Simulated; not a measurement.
Start from CaO in the rock salt structure (space group Fm-3m, No. 225; a = 4.831 Å).

(Cell as relaxed with PBE.)

Levels (PAW): PBE (420 eV, no SOC); PBEsol (420 eV, no spin-orbit coupling).

Each level relaxes its own structure.

| base | PBE | PBEsol |
|---|---|---|
| volume per atom | 14.09 Å³ | 13.54 Å³ |
| lattice parameter a | 4.831 Å | 4.767 Å |
| band gap | 3.66 eV | 3.54 eV |

It is then changed as follows: electrons 5.0×10^20 cm⁻³, on a uniform background at fixed cell.

```tsv
quantity	PBE	PBEsol
valley order (the lowest conduction-band minima on the path, energy above the VBM, named in the base's zone)	X along ⟨100⟩ 3.66 eV; Γ 4.60 eV	X along ⟨100⟩ 3.55 eV; Γ 4.77 eV
shift of the gap caused by the change	0.00 eV	0.00 eV
Fermi level relative to the doped band's edge (positive inside the band; to 0.05 eV)	+0.15 eV	+0.15 eV
```

Both order the valleys alike; the two agree on the shift of the gap caused by the change and Fermi level from band edge. Neither level is exact; PBEsol is the comparison here, not a measurement.

Carriers are added with a uniform compensating background; total energy and stress of such cells depend on the potential's zero and are not compared; many-body gap narrowing is missing at this level. No phonon test of stability was made.
